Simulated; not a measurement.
Spinel ZnAl2O4, treated with PBEsol (plane waves, PAW).

Numerical settings: plane-wave cutoff 520 eV, 8×8×8 k mesh, Fermi–Dirac smearing 0.01 eV, scalar-relativistic PAW data made under PBE.

Shape and atoms are relaxed at each volume.

The direct gap at Γ against volume; x = 100 ln(V/9.458 Å³). One gap is withheld.

```csv
V (Å³/atom),x,gap (eV)
9.080,-4.08,4.289
9.269,-2.02,4.135
9.458,0.00,3.984
9.648,1.99,3.839
9.837,3.93,?
```

Task: Fit a straight line to the rows shown, give the volume deformation potential and predict the withheld gap.

Result: Means of the 4 rows: x̄ = -1.027, ȳ = 4.0617 eV. Σ(x − x̄)(y − ȳ) = -1.5184 and Σ(x − x̄)² = 20.464, so the slope is -0.0742 eV per unit of x, and dE_g/d ln V = -7.4 eV. At x = 3.93: 4.0617 + (-0.0742) × (3.93 − (-1.027)) = 3.694 eV. The run gives 3.697 eV, 0.003 eV above the line.

Note: the bulk modulus comes from volumes at which shape and atoms were relaxed.
